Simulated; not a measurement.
**MgS: band gap against strain**

MgS (rock salt, Fm-3m, 17.879 Å³/atom at rest) under an equal strain ε in the (111) plane with the normal axis free, as in a coherent film. PBE in a plane-wave DFT program (PAW, default set), 420 eV, 11×11×11 Γ-centred mesh, Fermi-Dirac smearing 0.05 eV; ions are relaxed within the symmetry of each cell. Gaps are the smallest over the k-mesh and a band path, without spin-orbit coupling; in all rows the valence edge lies at Γ and the conduction edge at about 1.2 Å⁻¹ from Γ.

Here s stands for strain and Eg for gap.

```
strain (%)  gap (eV)
----------  --------
0.00            2.76
0.42            2.71
0.83            2.66
1.25            2.60
2.50               ?
```

The 4 complete rows are fitted with a straight line, Eg against s. Means: s 0.62500, Eg 2.682. About the means, the sum of products is -0.11025 and the sum of squares of s is 0.86530; the slope is their ratio. Least squares gives Eg = 2.762 - 0.1274·s. Residuals (row less fit): -0.002, 0.002, 0.004, -0.003; standard error 0.004 (degrees of freedom: 2). Over these rows the gap moves by -13 ± 0.4 eV per unit strain.

### Question
Predict the withheld Eg at s = 2.50 from the fit, and compare with the calculation.

### Answer
Eg = 2.762 - 0.1274 × 2.50 = 2.444 eV. The calculation gives 2.45 eV, 0.006 eV above the prediction (1.9 % of the range of Eg in the table). The row lies outside the fitted rows, so this is an extrapolation. The fitted rows scatter only by rounding.

Rows are the converged runs of the series near zero and its far end; series whose fitted rows scatter by over a few per cent of the range, as at a crossing or softening among them, aren't shown in this form. Most that stay on the fit to the last digits aren't either.
